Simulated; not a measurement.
# The (110) surface of cubic ZrO2 (a high-symmetry phase, unstable at 0 K and held by its symmetry) in its 1x1 cell (cut with top plane 2 O + Zr, bottom plane 2 O + Zr), outermost plane spacing 1.81 Å in the ideal cut

All values below come from r2SCAN, at the PBE geometry (plane waves to 500 eV, PAW).

Slab: 21 atoms, O14Zr7, 10.9 Å thick at the start; k 7x5x1, smearing 0.025 eV, dipole-corrected; single point; on the structure that PBE left under its start's symmetry; no spin, no spin-orbit, no U.

```json
{
  "surface energy (mean of both faces)": "1.55 J/m²",
  "ionisation potential (bulk valence edge below the top vacuum level)": "5.95 eV",
  "electron affinity (the ionisation potential less the bulk band gap)": "2.11 eV",
  "cost": "around 2.6 core-minutes (rough)"
}
```
